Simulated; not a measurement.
Consider this model of amorphous Nb20O58 on bcc Nb (110). The first 48 atoms are the crystal; the cell repeats, so the film has two interfaces. The lateral cell is the crystal's; the film's thickness and make-up were set by hand, and it can trade atoms with the crystal's faces. No test for moments was run.

The film was packed at random, melted and quenched on the CHGNet potential while the crystal's atoms were held, annealed with the faces free, and all was then relaxed with DFT. O atoms were pushed apart under 1.9 Å during the dynamics, to hinder bonds among them. The hot cell started wider than the set density and was brought back towards it in steps. It is the lowest in DFT energy of 8 quenches. It is a model cell: composition and starting density were chosen by hand. No dispersion term was used.

```yaml
crystal:
  lattice:
    - [9.93269, 0.00000, 0.00000]
    - [0.00000, 9.36463, 0.00000]
    - [0.00000, 0.00000, 20.91019]
  atoms:
    - { symbol: Nb, position: [0.02344, 0.03555, 0.01539] }
    - { symbol: Nb, position: [0.21059, 0.25909, 0.00836] }
    - { symbol: Nb, position: [0.00370, 0.51159, 0.01100] }
    - { symbol: Nb, position: [0.14860, 0.77345, 0.00353] }
    - { symbol: Nb, position: [0.28296, 0.99545, 0.92426] }
    - { symbol: Nb, position: [0.50067, 0.25131, 0.01839] }
    - { symbol: Nb, position: [0.33028, 0.53061, 0.02247] }
    - { symbol: Nb, position: [0.47967, 0.82531, 0.00558] }
    - { symbol: Nb, position: [0.63955, 0.91520, 0.85251] }
    - { symbol: Nb, position: [0.81027, 0.23254, 0.01409] }
    - { symbol: Nb, position: [0.67219, 0.50673, 0.98788] }
    - { symbol: Nb, position: [0.82725, 0.79238, 0.01814] }
    - { symbol: Nb, position: [0.17837, 0.01943, 0.12463] }
    - { symbol: Nb, position: [0.00562, 0.27212, 0.12539] }
    - { symbol: Nb, position: [0.16620, 0.52382, 0.12916] }
    - { symbol: Nb, position: [0.00454, 0.77140, 0.12308] }
    - { symbol: Nb, position: [0.50132, 0.02391, 0.12107] }
    - { symbol: Nb, position: [0.33701, 0.27907, 0.13097] }
    - { symbol: Nb, position: [0.50264, 0.52101, 0.13052] }
    - { symbol: Nb, position: [0.33372, 0.76801, 0.12751] }
    - { symbol: Nb, position: [0.83329, 0.01750, 0.12529] }
    - { symbol: Nb, position: [0.67147, 0.28212, 0.12867] }
    - { symbol: Nb, position: [0.83156, 0.52773, 0.12035] }
    - { symbol: Nb, position: [0.66181, 0.76317, 0.12829] }
    - { symbol: Nb, position: [0.99609, 0.02519, 0.23376] }
    - { symbol: Nb, position: [0.17008, 0.26535, 0.24464] }
    - { symbol: Nb, position: [0.00397, 0.51215, 0.23468] }
    - { symbol: Nb, position: [0.16325, 0.76865, 0.24361] }
    - { symbol: Nb, position: [0.32793, 0.01799, 0.23545] }
    - { symbol: Nb, position: [0.49831, 0.27155, 0.24453] }
    - { symbol: Nb, position: [0.32910, 0.52540, 0.24268] }
    - { symbol: Nb, position: [0.49478, 0.77270, 0.23965] }
    - { symbol: Nb, position: [0.66651, 0.02310, 0.23332] }
    - { symbol: Nb, position: [0.83145, 0.27336, 0.23894] }
    - { symbol: Nb, position: [0.66600, 0.51946, 0.24120] }
    - { symbol: Nb, position: [0.84148, 0.76954, 0.23696] }
    - { symbol: Nb, position: [0.12007, 0.98208, 0.34937] }
    - { symbol: Nb, position: [0.99353, 0.26326, 0.35094] }
    - { symbol: Nb, position: [0.16615, 0.53555, 0.35953] }
    - { symbol: Nb, position: [0.03789, 0.74507, 0.46071] }
    - { symbol: Nb, position: [0.51833, 0.03769, 0.34289] }
    - { symbol: Nb, position: [0.29056, 0.22135, 0.36752] }
    - { symbol: Nb, position: [0.45829, 0.48783, 0.35905] }
    - { symbol: Nb, position: [0.33120, 0.77885, 0.35883] }
    - { symbol: Nb, position: [0.81641, 0.99715, 0.34522] }
    - { symbol: Nb, position: [0.70326, 0.29841, 0.36964] }
    - { symbol: Nb, position: [0.88350, 0.55823, 0.35538] }
    - { symbol: Nb, position: [0.62863, 0.75109, 0.35539] }
    - { symbol: Nb, position: [0.62830, 0.56010, 0.48879] }
    - { symbol: Nb, position: [0.96853, 0.08619, 0.48434] }
    - { symbol: Nb, position: [0.25237, 0.59767, 0.87802] }
    - { symbol: Nb, position: [0.64178, 0.26059, 0.70582] }
    - { symbol: Nb, position: [0.00296, 0.15689, 0.74519] }
    - { symbol: Nb, position: [0.77414, 0.01689, 0.63900] }
    - { symbol: Nb, position: [0.01630, 0.79020, 0.86337] }
    - { symbol: Nb, position: [0.43174, 0.55950, 0.77175] }
    - { symbol: Nb, position: [0.94594, 0.62508, 0.64860] }
    - { symbol: Nb, position: [0.91919, 0.48721, 0.50713] }
    - { symbol: Nb, position: [0.88652, 0.29317, 0.63356] }
    - { symbol: Nb, position: [0.96854, 0.44844, 0.76259] }
    - { symbol: Nb, position: [0.71130, 0.59533, 0.80643] }
    - { symbol: Nb, position: [0.24653, 0.70986, 0.67743] }
    - { symbol: Nb, position: [0.22179, 0.94370, 0.76512] }
    - { symbol: Nb, position: [0.50022, 0.72423, 0.59300] }
    - { symbol: Nb, position: [0.77125, 0.30975, 0.87022] }
    - { symbol: Nb, position: [0.30749, 0.24337, 0.77229] }
    - { symbol: Nb, position: [0.02254, 0.89602, 0.60489] }
    - { symbol: Nb, position: [0.51111, 0.89034, 0.72847] }
    - { symbol: O, position: [0.65404, 0.06215, 0.72398] }
    - { symbol: O, position: [0.45333, 0.34946, 0.72246] }
    - { symbol: O, position: [0.58644, 0.89264, 0.63847] }
    - { symbol: O, position: [0.31839, 0.42124, 0.82762] }
    - { symbol: O, position: [0.68583, 0.35881, 0.78578] }
    - { symbol: O, position: [0.99991, 0.43117, 0.41592] }
    - { symbol: O, position: [0.02094, 0.94895, 0.79530] }
    - { symbol: O, position: [0.62033, 0.75646, 0.52445] }
    - { symbol: O, position: [0.23243, 0.81555, 0.85009] }
    - { symbol: O, position: [0.66855, 0.50147, 0.88462] }
    - { symbol: O, position: [0.69082, 0.22053, 0.61581] }
    - { symbol: O, position: [0.51513, 0.02764, 0.02610] }
    - { symbol: O, position: [0.93901, 0.26694, 0.82503] }
    - { symbol: O, position: [0.08139, 0.93544, 0.92969] }
    - { symbol: O, position: [0.74614, 0.40302, 0.45858] }
    - { symbol: O, position: [0.85809, 0.81738, 0.65398] }
    - { symbol: O, position: [0.71771, 0.09546, 0.85439] }
    - { symbol: O, position: [0.12004, 0.15707, 0.41912] }
    - { symbol: O, position: [0.97884, 0.69352, 0.55061] }
    - { symbol: O, position: [0.80111, 0.78375, 0.84804] }
    - { symbol: O, position: [0.15978, 0.90426, 0.67421] }
    - { symbol: O, position: [0.35623, 0.17814, 0.95611] }
    - { symbol: O, position: [0.38710, 0.05641, 0.73442] }
    - { symbol: O, position: [0.31999, 0.76357, 0.58395] }
    - { symbol: O, position: [0.80659, 0.01158, 0.01642] }
    - { symbol: O, position: [0.64736, 0.93211, 0.40335] }
    - { symbol: O, position: [0.21305, 0.68690, 0.43422] }
    - { symbol: O, position: [0.82560, 0.77075, 0.33305] }
    - { symbol: O, position: [0.96586, 0.69527, 0.95518] }
    - { symbol: O, position: [0.85424, 0.99557, 0.54978] }
    - { symbol: O, position: [0.00865, 0.27541, 0.02299] }
    - { symbol: O, position: [0.52295, 0.52035, 0.56025] }
    - { symbol: O, position: [0.10026, 0.93506, 0.51657] }
    - { symbol: O, position: [0.66759, 0.52567, 0.34424] }
    - { symbol: O, position: [0.82870, 0.59809, 0.73255] }
    - { symbol: O, position: [0.07112, 0.59403, 0.83529] }
    - { symbol: O, position: [0.32468, 0.00249, 0.38479] }
    - { symbol: O, position: [0.48311, 0.44859, 0.97011] }
    - { symbol: O, position: [0.85549, 0.41461, 0.94999] }
    - { symbol: O, position: [0.29916, 0.41102, 0.41232] }
    - { symbol: O, position: [0.95345, 0.26255, 0.52497] }
    - { symbol: O, position: [0.96391, 0.91824, 0.41245] }
    - { symbol: O, position: [0.65482, 0.72119, 0.96817] }
    - { symbol: O, position: [0.46034, 0.66282, 0.68465] }
    - { symbol: O, position: [0.48824, 0.92694, 0.90932] }
    - { symbol: O, position: [0.50056, 0.66168, 0.41996] }
    - { symbol: O, position: [0.18771, 0.44253, 0.95048] }
    - { symbol: O, position: [0.09346, 0.59301, 0.71149] }
    - { symbol: O, position: [0.84801, 0.65243, 0.44663] }
    - { symbol: O, position: [0.65722, 0.25959, 0.95209] }
    - { symbol: O, position: [0.98594, 0.09681, 0.65145] }
    - { symbol: O, position: [0.99820, 0.45489, 0.59532] }
    - { symbol: O, position: [0.83897, 0.16216, 0.41190] }
    - { symbol: O, position: [0.49791, 0.26543, 0.34959] }
    - { symbol: O, position: [0.13869, 0.31685, 0.74141] }
    - { symbol: O, position: [0.27368, 0.10128, 0.84072] }
    - { symbol: O, position: [0.34496, 0.69260, 0.95216] }
    - { symbol: O, position: [0.54153, 0.74317, 0.80159] }
```

All values below come from PBE, scalar-relativistic without spin-orbit coupling (plane waves to 420 eV, PAW). Sampling: a 3×3×1 Γ-centred mesh; Fermi-Dirac width 0.1 eV; no spin polarisation. On the 2D mesh stress components reach 1.5 GPa and force components 0.08 eV/Å. The atoms that began in the crystal span z = 17.8 to 9.6 Å across the cell's face (c = 20.9 Å); the outermost of them have moved into the film, so the crystal's layers themselves are thinner than this.

Cooling (nominally 320 K/ps over its main leg) ran many orders faster than in experiment, which tends to leave more defects and strain. A cell of this size samples the disorder only roughly.

log10 of the states by slice (weights in the atoms' Voronoi cells, binned by the atoms' height, so slices without atoms are blank; states per eV and 1 Å slice, plus 0.01; Gaussian width 0.15 eV), x = z in Å, y = E - EF in eV:

```
|@ @ #%=@##%*%%#%%%###|
|@ @ #%=@##%*%%%%%#%##|
|% % #%=@##%*#%%%%#%##|
|% % #%=@#*%*###%%####|
|% % #%=@**%*###%%#%#*|
|% % #%=%**#*####%#%#*|
|% @ #%-%***+*#*##*##*|
|% @ %%-%*+*+*#*##*#**|
|% @ %%-@***+*##*%**#*|
|@ @ %@=@***+*#*#%**#*|
|@ @ %@=@**#+*###%*##*|
|@ @ %@=@**#+*###%****|
|@ @ %@=@***+*###%****|
|@ @ %@=@*++=*###%*+**|
|@ @ %@=@*+==+***#++**|
|% @ %%=@*+===*+**++**|
|% @ %%-%*==-:=-++==+*|
|% @ %@-%*=-:....::-++|
|# @ %@-%+=::.   .::=+|
|# @ %@-%+=::   ..-:++|
|* @ #%:#=-:-:..::+:+=|
|* % *#:*=+=#++=++#=#=|
|* # **:**#*%##**#%***|
|* # **-**#*%##*##%*##|
|# * ++=*##*%###%%@#%#|
|# * +++#%##%###%%@#%%|
|# * +++#@##%#%#%#@*%%|
|% * +++#@##%%%#%#@*%%|
|% + ==+%@%#%%%#%%@*%%|
|% + ==+%@%#%%%#%%@*%%|
|% + ==+#@%#%%%#%%@*%%|
|% + ==*#@%#%%%%%%@#%%|
```
Scale: ten equal steps from -2.000 (start of ' ') to 1.284 (end of '@'), in the order ' .:-=+*#%@'; x runs from 0.498 to 20.4, y from -6.00 (bottom) to 1.75 (top).

The crystal has no gap. Summed from the Fermi level, the states in the middle of the film pass 0.03 per atom as follows. Filled states set in 0.1 eV below the Fermi level and empty ones 0.1 eV above. These are onsets in a thin model, which defect states and tails from the crystal can set; they aren't measured barriers. Nor do they bound a gap: the map shows states throughout the film at the Fermi level, so this film is metallic here. Its states thin out only about 2.5 to 3 eV below the Fermi level.
